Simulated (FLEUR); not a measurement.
## Short convergence ladders for SnTe (I4mm, 2 atoms in the cell)

```
SnTe
1.0
    0.00000     3.14420     3.14420
    3.14420     0.00000     3.14420
    3.14420     3.14420     0.00000
Sn Te
1 1
Direct
  0.00795   0.00795   0.99205
  0.50000   0.50000   0.50000
```

Base method: PBEsol, all-electron FLAPW (FLEUR), scalar-relativistic valence.

Base settings: Kmax = 3.8 1/bohr; GmaxXC = 15.2 1/bohr; xcFunctional = PBEs; jspins = 1; l_soc = F; mode = hist; fermiSmearingEnergy = 0.00036749 Htr; mesh (inpgen div1-3) = 3 3 3; inpgen gamma flag = false; Gmax = 15.2 1/bohr.

Core times come from one kind of shared machine, to one figure; runs under 30 s give none.

**The k-point mesh**

Moved along: kpt_gamma (true for 2 2 2 and from 10 10 10 on, false for the others). The gap of rocksalt SnTe is smallest at or near L, which the even, Γ-centred meshes contain and the odd ones miss. The gap's drop from 9 9 9 to 10 10 10 therefore comes from the points sampled, not from density alone.

Only quantities that move along the ladder and can be compared are tabulated.

| kpt_div | free energy less the last step's (meV/atom) | largest difference of a force vector from the last step's (eV/Å) | gap on the mesh (eV) | core time / last (rough) |
|---|---|---|---|---|
| 2 2 2 | 946.15 | 0.525 | 0.185 | 0.03 |
| 3 3 3 | -48.32 | 0.051 | 1.553 | 0.03 |
| 5 5 5 | -3.76 | 0.024 | 0.895 | 0.05 |
| 7 7 7 | -2.84 | 0.007 | 0.676 | 0.10 |
| 9 9 9 | -0.97 | 0.003 | 0.538 | 0.2 |
| 10 10 10 | 0.00 | 0.006 | 0.195 | 0.2 |
| 12 12 12 | -0.08 | 0.003 | 0.195 | 0.3 |
| 14 14 14 | -0.03 | 0.001 | 0.195 | 0.3 |
| 18 18 18 | 0.00 | 0.000 | 0.196 | 1 |

Coarsest kpt_div that holds the free energy within 5 meV/atom of the last step, with all finer ones: 5 5 5, at about 0.05 of the last step's time; the step before is off by 48 meV/atom.

Coarsest kpt_div that holds the forces within 0.02 eV/Å of the last step, with all finer ones: 7 7 7, at about 0.10 of the last step's time; the step before is off by 0.024 eV/Å.

**The width of Fermi-Dirac smearing**

The mesh stays at the base's, so the ladder's end is converged at best in this setting alone. On that 3 3 3 mesh the gap is 1.553 eV, against 0.196 eV on the densest one, so wide smearing looks more harmless here than it would on a dense mesh, and the widths below don't carry over to one.

Only quantities that move along the ladder and can be compared are tabulated.

| fermiSmearingEnergy | free energy less the last step's (meV/atom) | largest difference of a force vector from the last step's (eV/Å) | core time / last (rough) |
|---|---|---|---|
| 0.0367493 Htr | -704.18 | 0.118 | 0.7 |
| 0.0183747 Htr | -111.47 | 0.054 | 0.8 |
| 0.00734986 Htr | -3.98 | 0.006 | 0.6 |
| 0.00367493 Htr | -0.03 | 0.000 | 0.6 |
| 0.00073499 Htr | 0.00 | 0.000 | 1 |

Widest fermiSmearingEnergy that holds the free energy within 0.5 meV/atom of the last step, with all finer ones: 0.00367493 Htr; the step before is off by 4.0 meV/atom.

Widest fermiSmearingEnergy that holds the forces within 0.01 eV/Å of the last step, with all finer ones: 0.00734986 Htr; the step before is off by 0.054 eV/Å.

On the base run: the starting cell has typed, rounded lattice constants, without a prior relaxation at this level. Its lattice was rescaled by up to half a per cent. One atom was moved a little off its site on purpose. Spin-orbit coupling is off. Values depend on the basis (sphere radii, cutoffs, local orbitals), which need not be converged. Another mesh or the band path of this cell gives a smaller gap, so this value is not converged in the mesh.
